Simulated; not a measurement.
## Antifluorite Li2S

The numbers are results of PBE0 (PAW), not measurements.

Run with plane-wave cutoff 500 eV, 6×6×6 k mesh, gaussian smearing 0.02 eV, scalar-relativistic PAW data made under PBE.

Cell: relaxed with r²SCAN: a = 5.6904 Å, b = 5.6904 Å, c = 5.6904 Å, α = 90.00°, β = 90.00°, γ = 90.00°.

```yaml
band_gap: 5.03 eV (on the SCF k mesh)
```

Note: cell and atoms aren't relaxed at this level (pressure -0.4 GPa).

The computed numbers hold no vibrational or temperature effects.

Computing time: about 60 core-seconds (a rough figure).

The program is a code for electronic structure.
